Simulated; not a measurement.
```
CELL_PARAMETERS angstrom
      5.71540     0.00000     0.00000
      0.00000     5.71540     0.00000
      0.00000     0.00000     5.59367
ATOMIC_POSITIONS crystal
  Cs 0.00000 0.00000 0.00000
  Pb 0.50000 0.50000 0.50000
  Cl 0.00000 0.50000 0.50000
  Cl 0.50000 0.00000 0.50000
  Cl 0.50000 0.50000 0.00000
```

All values below come from PBEsol with spin-orbit coupling, rigid bands (plane waves, PAW). Condition of this run: biaxial stress xx = yy = -1 GPa (compression positive) (the target of the relaxation). How the cell was made: cell and atoms relaxed with PBEsol, then loaded as said. The five-atom cell keeps the perovskite untilted: the octahedral tilts that CsPbCl3 takes on when cooled, which change the gap and masses, are left out.

### Question
Predict the electron conductivity mass (n e² τ/σ) at 300 K, by direction if it differs.

### Answer
0.183 mₑ.

### Question
Predict the hole conductivity mass (n e² τ/σ) at 300 K, by direction if it differs.

### Answer
0.176 (x), 0.176 (y), 0.150 (z) mₑ.

### Question
And the band gap?

### Answer
0.73 eV at this level; semilocal functionals usually fall short of the measured gap.

Rigid bands, one relaxation time for all states, no polarons.
